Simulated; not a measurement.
**Effect of isotropic strain −1.90 % on NbN**

Consider NbN in the rock salt structure (space group Fm-3m, No. 225; a = 4.412 Å; relaxed with 0.1 eV smearing).

Perturbation: an isotropic linear strain of −1.90 %; the atoms relax in the strained cell.

Level of theory: r2SCAN/PAW, no spin-orbit coupling, earlier PAW set. k-mesh 23×23×23 (Γ-centred); smearing 0.1 eV (Fermi–Dirac).

The volume per atom shrinks by 0.60 Å³, from 10.74 Å³ to 10.14 Å³ and the space group stays Fm-3m (No. 225). The shortest interatomic distance falls by 0.042 Å to 2.164 Å and the energy goes up by 37 meV/atom. The band gap is still zero.

Stability against distortions was not tested. All final runs are without spin polarisation.
